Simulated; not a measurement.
Structures of equal composition on the (111)A surface of 3C silicon carbide (Si plane on top): 2x2 Si adatom at H3; 2x2 Si adatom at T1; 2x2 Si adatom at T4. The slabs share one bottom face, and each structure is named by its start. These are constructed structures in small cells; real faces may alloy, dewet or reconstruct in larger ones, and not all known structures of the face are among them. Slabs of about 10 Å, Fermi-Dirac smearing of 0.025 eV. Bottom of the slabs: H caps. Relaxed from the named starts with such symmetry as they have, on meshes of like density; energies extrapolated to zero smearing; spin only where a row says so; no spin-orbit coupling, no U. Brackets mark spin-polarised runs, whose order is one that fits the cell. Where a second, spin-polarised start was run, the lower counts.

These are HSE06, at the PBE geometry (plane waves to 420 eV, PAW) values and carry that method's errors.

Task: Order them by energy per 1x1 cell (lowest first) at the level HSE06, at the PBE geometry.

Result: 2x2 Si adatom at H3 (0.000 eV, gap 1.24 eV on the mesh), 2x2 Si adatom at T4 (0.021 eV, gap 1.29 eV on the mesh), 2x2 Si adatom at T1 (0.721 eV, gap 0.44 eV on the mesh)
